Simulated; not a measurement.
Starting geometry of a relaxation of a model of amorphous C64, as a machine-learned potential (CHGNet) and a short ab initio anneal left it, thermal displacements included (the thermostat lags, so the frame can be far hotter than the set 300 K). It is a model cell: composition and starting density were chosen by hand, and all elements were melted together.

```
CELL_PARAMETERS angstrom
      8.08646     0.00000     0.00000
      0.00000     8.08646     0.00000
      0.00000     0.00000     8.08646
ATOMIC_POSITIONS crystal
  C  0.89616 0.50342 0.87777
  C  0.15538 0.55246 0.53554
  C  0.35520 0.90628 0.39118
  C  0.20264 0.74425 0.14293
  C  0.71082 0.19914 0.64664
  C  0.70221 0.91355 0.03582
  C  0.34351 0.11656 0.94466
  C  0.86637 0.45894 0.41044
  C  0.53996 0.55861 0.86549
  C  0.69215 0.22862 0.98869
  C  0.54597 0.48043 0.71409
  C  0.61166 0.73247 0.33920
  C  0.43749 0.95402 0.54960
  C  0.70647 0.49943 0.14847
  C  0.05632 0.53623 0.96877
  C  0.42132 0.73469 0.34198
  C  0.19547 0.91679 0.18571
  C  0.55862 0.40262 0.20725
  C  0.15500 0.43816 0.39670
  C  0.69945 0.39463 0.63784
  C  0.57402 0.91966 0.90244
  C  0.19685 0.87338 0.48031
  C  0.56721 0.83642 0.60193
  C  0.68759 0.65393 0.18917
  C  0.24086 0.52962 0.86070
  C  0.29822 0.20935 0.23299
  C  0.95155 0.55513 0.57553
  C  0.39430 0.51629 0.15252
  C  0.13517 0.73362 0.53506
  C  0.55155 0.25517 0.11339
  C  0.62774 0.81408 0.75761
  C  0.00120 0.40780 0.30896
  C  0.41007 0.16937 0.11207
  C  0.63515 0.17307 0.81512
  C  0.72336 0.41960 0.46407
  C  0.81710 0.11253 0.57129
  C  0.94276 0.79457 0.10240
  C  0.93587 0.01954 0.50069
  C  0.76582 0.07112 0.06898
  C  0.39873 0.40773 0.64320
  C  0.95346 0.09275 0.10187
  C  0.72031 0.69125 0.87265
  C  0.18783 0.05592 0.71436
  C  0.30555 0.01287 0.27853
  C  0.56043 0.41586 0.38671
  C  0.68303 0.83936 0.45158
  C  0.81758 0.40940 0.03050
  C  0.03417 0.94213 0.15511
  C  0.10883 0.01038 0.56395
  C  0.96010 0.73414 0.54816
  C  0.85637 0.84327 0.47492
  C  0.42914 0.36907 0.46481
  C  0.06770 0.22939 0.06266
  C  0.98624 0.39159 0.11512
  C  0.32662 0.64951 0.23636
  C  0.28476 0.35155 0.33405
  C  0.05675 0.67228 0.07691
  C  0.38587 0.53833 0.96880
  C  0.48317 0.05844 0.83306
  C  0.25253 0.51815 0.68562
  C  0.18965 0.12874 0.89666
  C  0.36066 0.03338 0.67771
  C  0.77021 0.75846 0.05690
  C  0.87625 0.45863 0.70903
```

Level of theory: PBE, scalar-relativistic without spin-orbit coupling (plane waves to 420 eV, PAW). Sampling: one k-point at (1/4, 1/4, 1/4); Fermi-Dirac width 0.05 eV; no spin polarisation. The cell is held.

Bonds are counted up to C-C 1.82 Å.

### Question
What does the relaxation do?

### Answer
The energy falls by 322 meV/atom in 20 steps, and the largest force component goes from 7.74 to 0.016 eV/Å. The calculation finished and met its thresholds. Stress components of up to 11.9 GPa stay. Mean coordination at one set of cut-offs (metal atoms count anions alone where O, N, F or Cl are present): C 3.12 to 3.19. A later run seeded with moments lost them.

### Question
Which 6 atoms move most, and how (Å, apart from the cell's own change and a common shift)?

### Answer

```tsv
atom	dx	dy	dz
C21	0.70	0.51	-0.25
C59	-0.21	0.67	-0.19
C38	-0.10	-0.28	0.60
C42	-0.52	0.12	0.02
C37	-0.01	-0.06	-0.44
C49	-0.06	-0.18	0.38
```
